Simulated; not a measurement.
Response to strain in AgCl

Take AgCl in the rock salt structure (space group Fm-3m, No. 225; a = 5.6115 Å) as the base. Axes: x, y, z lie along the cube axes.

Strains are applied to the cell and any free atomic positions relax; under biaxial strain the out-of-plane vector relaxes too.

All numbers come from PBE (plane waves to 420 eV, PAW, without spin-orbit coupling).

Candidates:
(a) biaxial strain −2.50 %, plane normal [001], relaxed out of plane
(b) biaxial strain +2.50 %, plane normal [001], relaxed out of plane
(c) biaxial strain −1.50 %, plane normal [001], relaxed out of plane
(d) biaxial strain −0.50 %, plane normal [001], relaxed out of plane
(e) biaxial strain −1.00 %, plane normal [001], relaxed out of plane

Order them by out-of-plane strain, lowest first.

(b) biaxial strain +2.50 %, plane normal [001], relaxed out of plane (-3.13 %), (d) biaxial strain −0.50 %, plane normal [001], relaxed out of plane (+0.71 %), (e) biaxial strain −1.00 %, plane normal [001], relaxed out of plane (+1.48 %), (c) biaxial strain −1.50 %, plane normal [001], relaxed out of plane (+2.26 %), (a) biaxial strain −2.50 %, plane normal [001], relaxed out of plane (+3.96 %)

No phonon test of stability was made.

The program is a first-principles code.
